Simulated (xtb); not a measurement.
xtb 6.7.1, GFN2-xTB: Ti(OMe)4 (C[O][Ti]([O]C)([O]C)[O]C), 21 atoms. The geometry is a generated start, not checked to be a minimum at this level.

```json
{
  "run_flags": "--grad",
  "method": "GFN2-xTB",
  "--acc": "1 (default)",
  "--etemp (K)": "300 (default)",
  "basis_functions": "54",
  "valence_electrons": "56"
}
```

```xyz
21

Ti     0.4126    -0.0100     0.1985
O     -1.3029     0.2082     0.4080
C     -1.8639     0.6165     1.6183
H     -1.3952     1.5544     1.9656
H     -2.9418     0.7899     1.4784
H     -1.7277    -0.1597     2.3908
O      0.5974    -0.7883    -1.3319
C     -0.2527    -0.7519    -2.4318
H     -0.2372     0.2437    -2.9094
H      0.0734    -1.4960    -3.1748
H     -1.2884    -0.9839    -2.1258
O      1.0469    -0.9697     1.4916
C      1.1057    -2.3586     1.4813
H      1.6438    -2.7220     0.5890
H      1.6353    -2.7128     2.3787
H      0.0874    -2.7861     1.4867
O      1.1525     1.5654     0.2579
C      0.8697     2.4949    -0.7400
H     -0.2249     2.6321    -0.8424
H      1.3239     3.4645    -0.4780
H      1.2863     2.1693    -1.7105
```

Charge 0 and multiplicity 1 are set for this test and not shown to be the ground state.

One run each on 1 thread. Values of broydamp tried: 0.02, 0.05, 0.1, 0.2, 0.4 (default), 0.6, 0.8, 1.

### Question
Which value of broydamp needs the fewest SCC iterations, and what happens away from it?

### Answer
Fewest SCC iterations, within one of each other: 0.4 (default) with 11, 0.6 with 10, 0.8 with 11. The count rises to 18 at 0.02. All converge to one solution.

| broydamp | SCC iterations | end |
|---|---|---|
| 0.02 | 18 | same solution |
| 0.05 | 16 | same solution |
| 0.1 | 14 | same solution |
| 0.2 | 13 | same solution |
| 0.4 (default) | 11 | same solution |
| 0.6 | 10 | same solution |
| 0.8 | 11 | same solution |
| 1 | 12 | same solution |
